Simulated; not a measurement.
The reference is SrCrO3 in the cubic perovskite structure (space group Pm-3m, No. 221; a = 3.789 Å; ferromagnetic; a cell from a computed database, its experimental status unchecked).

Calculations: PBEsol/PAW, scalar-relativistic without spin-orbit coupling.

For the base:

The magnetic state is ferromagnetic and the density is 5.73 g/cm³.

One thing is altered: N takes the place of O on all its sites, then cell and atoms are relaxed.

Q: Predict the new magnetic state and density.

A: The magnetic state becomes non-magnetic (base: ferromagnetic); the density drops by 0.20 g/cm³ (5.73 g/cm³ → 5.53 g/cm³).

Stability against distortions was not tested. As relaxed here, SrCrN3 is a hypothetical phase, not in the database extracts checked. Seeded moments were not kept for O → N. No Hubbard U is applied and the magnetic state is the run's own (SrCrO3 ferromagnetic); other magnetic orders, which need larger cells, were not tried and can change the gap. Spin-polarised in the final run: base; the other runs are not. An odd electron count without spin: SrCrN3. Many cubic perovskites are stable only at high temperature; tilts and polar distortions were not tested.
